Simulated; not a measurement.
Data:

```yaml
crystal:
  lattice:
    - [3.35536, 0.00000, 0.00000]
    - [-1.67768, 2.74498, 0.00000]
    - [0.00000, 0.00000, 5.15636]
  atoms:
    - { symbol: Zn, position: [0.33027, 0.66053, 0.99525] }
    - { symbol: Zn, position: [0.66973, 0.33947, 0.49525] }
    - { symbol: O, position: [0.32645, 0.65291, 0.37975] }
    - { symbol: O, position: [0.67355, 0.34709, 0.87975] }
```

Computed with PBE with spin-orbit coupling, rigid bands (plane waves, PAW). Condition of this run: uniaxial stress along a of -4.4 GPa (compression positive) (the target of the relaxation). Cell: cell and atoms relaxed with PBEsol, then loaded as said.

Q: What conductivity effective mass do dilute holes have at 300 K?

A: 2.4 (x), 0.63 (y), 3.3 (z) mₑ.

Q: Predict the electron conductivity mass (n e² τ/σ) at 300 K, by direction if it differs.

A: 0.167 (x), 0.162 (y), 0.169 (z) mₑ.

Q: And the band gap?

A: 0.76 eV at this level; semilocal functionals usually fall short of the measured gap.

Rigid bands, one relaxation time for all states, no polarons. Geometry: cell and atoms relaxed with PBEsol.
